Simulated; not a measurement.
Input:

End structure of O on the 1x1 (110) surface of bcc Mo, one in a 3x3 cell, started at the site 'hollow Mo-Mo-Mo':

```xyz
37
Lattice="8.2120 0.0000 0.0000 -2.7373 7.7424 0.0000 0.0000 0.0000 26.0000" Properties=species:S:1:pos:R:3 pbc="T T T"
Mo     0.9125     1.2904     9.7315
Mo     0.0000     3.8712     9.7315
Mo    -0.9124     6.4520     9.7315
Mo     3.6498     1.2904     9.7315
Mo     2.7373     3.8712     9.7315
Mo     1.8249     6.4520     9.7315
Mo     6.3871     1.2904     9.7315
Mo     5.4747     3.8712     9.7315
Mo     4.5622     6.4520     9.7315
Mo     0.0000     0.0000    11.8730
Mo    -0.9124     2.5808    11.8730
Mo    -1.8249     5.1616    11.8730
Mo     2.7373     0.0000    11.8730
Mo     1.8249     2.5808    11.8730
Mo     0.9124     5.1616    11.8730
Mo     5.4747     0.0000    11.8730
Mo     4.5623     2.5808    11.8730
Mo     3.6498     5.1616    11.8730
Mo     0.9153     1.2884    14.1358
Mo     0.0125     3.8652    14.1378
Mo    -0.9226     6.4476    14.1325
Mo     3.6506     1.3014    14.1325
Mo     2.7519     3.8684    14.1110
Mo     1.8295     6.4488    14.1262
Mo     6.3970     1.2806    14.1378
Mo     5.4756     3.8706    14.1153
Mo     4.5698     6.4392    14.1110
Mo     0.0194    -0.0006    16.3510
Mo    -0.9495     2.6070    16.2928
Mo    -1.8239     5.1672    16.2677
Mo     2.8144    -0.0545    16.2476
Mo     1.8320     2.5627    16.3510
Mo     0.9402     5.1516    16.2566
Mo     5.4934    -0.0228    16.2566
Mo     4.5573     2.5780    16.2677
Mo     3.6719     5.1460    16.2610
O      0.4067     1.6480    17.5009
```

Set-up: 37 atoms, 6.5 Å thick at the start under the adsorbate (thin: gaps and levels are the slab's own); mesh 4x4x1; 0.1 eV smearing; dipole correction on; 18 atoms held, the rest relaxed; held to the start's symmetry, so lower structures may exist; no spin, no spin-orbit, no U, no dispersion correction. At the end it is bonded to 3 Mo. In PBE it is, or lies within 0.03 eV of, the lowest of the starts that converged.

A negative adsorption energy means that the adsorbate is more stable on the surface than in its reference.

What change of the step from the bottom to the top vacuum level, against the clean slab does PBE give?

0.070 eV

What is the computed work function of the top face (PBE)?

4.64 eV

What is the computed change of the work function (PBE)?

0.049 eV

Predict the adsorption energy against ½ O2(g) from PBE.

-4.04 eV
